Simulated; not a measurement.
A self-consistent single point of Mn3GaC (P4mm, 5 atoms in the cell) with the unnamed code.

Computed with PBEsol, default PAW files made with PBE (plane waves; the unnamed code).

```yaml
crystal:
  lattice:
    - [3.96481, 0.00000, 0.00000]
    - [0.00000, 3.96481, 0.00000]
    - [0.00000, 0.00000, 3.96481]
  atoms:
    - { symbol: Mn, position: [0.01261, 0.50000, 0.50000], spin: 4.0 }
    - { symbol: Mn, position: [0.50000, 0.00000, 0.50000], spin: 4.0 }
    - { symbol: Mn, position: [0.50000, 0.50000, 0.00000], spin: 4.0 }
    - { symbol: Ga, position: [0.00000, 0.00000, 0.00000] }
    - { symbol: C, position: [0.50000, 0.50000, 0.50000] }
```
(The spins are starting values, not results.)

Reference input (self-consistent single point, DFT, PBEsol, plane waves, default PAW files made with PBE): basis.ecutwfc = 420 eV; kpoints.mp_grid.grid = 7 7 7; hamiltonian.xc = pbesol; hamiltonian.pseudopotentials = {kind: paw} (the program's default PAW files); magnetization.spin_polarized = true; scf.occupations.method = gaussian; scf.occupations.width = 0.1 eV. This run's input differs from it in these lines:

Unnamed-code input:
```diff
@@ -15,3 +15,3 @@
 kpoints:
-  mp_grid: { grid: [7, 7, 7] }
+  mp_grid: { grid: [12, 12, 12] }
 hamiltonian:
@@ -22,3 +22,3 @@
 scf:
-  occupations: { method: gaussian, width: 0.1 }
+  occupations: { method: gaussian, width: 1.0 }
 output:
```

Output, abridged:

```
SCF iter   1: F=—  HF=-15599.289162 eV  |F-HF|=—  |Δ(HF+E_count)|=         —  Δρ=1.72e-1 (↑1.72e-1 ↓1.16e-1)  dr2=5.80e0  dr2_m=1.12e1  M=5.885 μB ∫|m|=6.349 μB  β_m=0.30  ethr=3.10e-3  ⟨swp⟩=5.1  Hψ=60658  notcnv=0
Mixer restart at iter 1: flushing history
all-band conjugate gradients solve this SCF's bands
preconditioner: auto → Kerker (q_TF=auto, 2.726 Å⁻¹)
spin=Collinear: Kerker preconditioning applied to the charge; magnetization (m = ρ↑ − ρ↓) channel mixes plain (no charge-response kernel on spin).
   [... lines left out ...]
SCF iter  13: F=—  HF=-15597.519543 eV  |F-HF|=—  |Δ(HF+E_count)|=   1.69e-9  Δρ=1.00e-5 (↑1.00e-5 ↓5.13e-6)  dr2=5.72e-8  dr2_m=2.22e-8  M=4.690 μB ∫|m|=5.263 μB  β_m=0.85  ethr=1.45e-9  ⟨swp⟩=2.8  Hψ=35556  notcnv=0  defer=293
SCF iter  14: F=-15597.519543 eV  HF=-15597.519543 eV  |F-HF|=8.07e-8  |Δ(HF+E_count)|=   3.47e-8  Δρ=5.91e-6 (↑5.91e-6 ↓4.82e-6)  dr2=8.36e-8  dr2_m=4.95e-10  M=4.690 μB ∫|m|=5.263 μB  ethr=9.23e-11  ⟨swp⟩=7.8  Hψ=73809  notcnv=0
SCF 1 converged in 14 iterations: F = -15597.519543 eV  dr2 = 8.36e-8
Magnetization: 4.6903 μB (33.3452 up, 28.6548 down)
Absolute magnetization: 5.2552 μB (∫|ρ↑−ρ↓|, with the PAW one-centre terms)
Spin contamination: 0.0861 ħ² per cell (⟨S²⟩ above its minimum at these occupations)
Per-site moments (μB) at R_I (Å): [(1.4020658913342783, 0.7971169721996251), (1.4433957728261912, 0.8177420625), (1.4433957728261908, 0.8177420625), (-0.09514525396960619, 1.1564619153104472), (-0.11637718860450738, 0.7971169721996251)]
Free energy (F): -15597.519543 eV
Internal energy: -15594.720559 eV  (E = F + TS)
E sigma→0 (E₀):  -15596.120051 eV
Entropy (-TS):   -2.798984 eV (-559.797 meV/atom)
Fermi energy:    14.348605 eV
--- Forces (eV/Å), atoms counted from 1 ---
  atom   1  Mn    -0.71809430     0.00000000     0.00000000
   [... lines left out ...]
  atom   5  C      0.50619595    -0.00000000     0.00000000
--- Stress (GPa, compression-positive) ---
      -20.937103      -0.000000       0.000000
       -0.000000     -21.254721       0.000000
        0.000000       0.000000     -21.254721
  P = ⅓ Tr σ = -21.1488 GPa (-211.488 kbar)
  The stress holds the Pulay correction. Without it, at fixed plane waves, as pw.x and ABINIT print it: P = -21.2681 GPa
```

The run converged in 14 iterations. Against the reference run the free energy goes down by 258 meV/atom, the pressure moves little (-21.05 to -21.15 GPa), the largest force goes from 0.834 to 0.718 eV/Å and the size of the net moment goes from 1.23 to 0.94 μB/atom. The falls in free energy and moment are artefacts of the very wide smearing, not properties of the material: the smearing's entropy term (-TS in the output) pulls the free energy down, and the partial occupations spread over both spin channels weaken the moment. A width of 1.0 eV is far too large for this magnet.

The starting cell comes from a database of computed structures (which also holds hypothetical and non-ambient phases and stackings), without a prior relaxation at this level. Its lattice was rescaled by up to half a per cent. One atom was moved a little off its site on purpose. The magnetic order is the one reached from the typed start; others were not searched systematically. With a pressure of about -21 GPa the cell is away from its equilibrium volume at this level. The unnamed code's pressure includes its estimate of the finite-basis (Pulay) stress.

Cost on one core of a shared machine: roughly 2 min.
